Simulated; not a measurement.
Start of a relaxation of (Ni,Pt)Ge alloy cell Ni3PtGe4 (MnP type start), prepared with a machine-learned potential:

```
CELL_PARAMETERS angstrom
     -5.26381     3.72230     0.01429
      5.23727     3.67836     0.00251
      0.01854    -3.71435    -6.07481
ATOMIC_POSITIONS crystal
  Ge 0.68736 0.47983 0.41049
  Ge 0.18842 0.94605 0.40788
  Ge 0.81264 0.02017 0.58951
  Ge 0.31158 0.55395 0.59212
  Ge 0.74262 0.45287 0.91219
  Ge 0.22272 0.91574 0.90182
  Ge 0.75738 0.04713 0.08781
  Ge 0.27728 0.58426 0.09818
  Ni 0.52738 0.02932 0.29867
  Ni 0.98758 0.50295 0.27305
  Ni 0.97262 0.47068 0.70133
  Ni 0.51242 0.99705 0.72695
  Ni 0.77480 0.76818 0.78429
  Pt 0.28144 0.27319 0.78459
  Ni 0.72520 0.73182 0.21571
  Pt 0.21856 0.22681 0.21541
```

Calculation: r2SCAN (plane waves to 500 eV, PAW). Scalar-relativistic, without spin–orbit coupling; the runs are not spin-polarised. Its k-point mesh 6×6×6, Fermi–Dirac width 0.05 eV.

Held fixed: nothing of the cell; free forces relaxed under 0.03 eV/Å.

Question: What does it relax into, and how much energy is released?

Answer: The energy falls by 0.512 eV, and the end has space group P-1.

```
CELL_PARAMETERS angstrom
     -5.40324     3.52473     0.00449
      5.40040     3.51757     0.01286
     -0.00471    -3.53524    -5.95161
ATOMIC_POSITIONS crystal
  Ge 0.69241 0.49839 0.42347
  Ge 0.17421 0.96891 0.41062
  Ge 0.80759 0.00161 0.57653
  Ge 0.32579 0.53109 0.58938
  Ge 0.74807 0.43472 0.92067
  Ge 0.23678 0.91137 0.90593
  Ge 0.75193 0.06528 0.07933
  Ge 0.26322 0.58863 0.09407
  Ni 0.53396 0.03567 0.30817
  Ni 0.01773 0.52423 0.30458
  Ni 0.96604 0.46433 0.69183
  Ni 0.48227 0.97577 0.69542
  Ni 0.77858 0.77521 0.80491
  Pt 0.27991 0.27933 0.80452
  Ni 0.72142 0.72479 0.19509
  Pt 0.22009 0.22067 0.19548
```
